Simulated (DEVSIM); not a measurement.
Device: TiN/HfO2/SiO2/n-Si capacitor, at 300 K.

```csv
layer (left to right),material,thickness (nm),Nd (cm⁻³)
1,HfO2,8.00,-
2,SiO2,0.800,-
3,Si,7200,6.4e15
```

Metal gate on the left, work function 4.7 eV. Fixed charge at the semiconductor interface 0 cm⁻² (in units of +e); no interface traps.

Constants are typed, rounded textbook-type inputs, not results; the design itself was drawn at random and stands for no fabricated device. Values at 300 K.

| parameter | HfO2 | SiO2 | Si |
|---|---|---|---|
| gap (eV) | 5.7 | 9 | 1.124 |
| affinity (eV) | 2.5 | 0.9 | 4.05 |
| permittivity | 22 | 3.9 | 11.7 |
| Nc (cm⁻³) | - | - | 2.86e19 |
| Nv (cm⁻³) | - | - | 3.1e19 |

DEVSIM, 1D Poisson equation in equilibrium, Boltzmann statistics, complete ionisation; no quantum confinement or tunnelling. Metal contacts follow the ideal Schottky-Mott rule: no Fermi-level pinning, no interface dipoles.

The substrate doping was swept, all else fixed.

| substrate doping (cm^-3) | minimum of the low-frequency capacitance (μF/cm²) | flat-band voltage (V) | threshold voltage (band bending 2φF) (V) |
|---|---|---|---|
| 3.2e14 | ___ | 0.36 | ___ |
| 6.4e14 | 0.0111 | 0.37 | -0.20 |
| 1.3e15 | 0.0154 | 0.39 | -0.22 |
| 3.2e15 | 0.0234 | 0.41 | -0.25 |
| 6.4e15 | 0.0310 | 0.43 | -0.28 |
| 1.3e16 | 0.0422 | 0.45 | -0.31 |

Problem. Complete the blanks.

Solution. 
- 3.2e14, minimum of the low-frequency capacitance (μF/cm²): 0.00819
- 3.2e14, threshold voltage (band bending 2φF) (V): -0.18
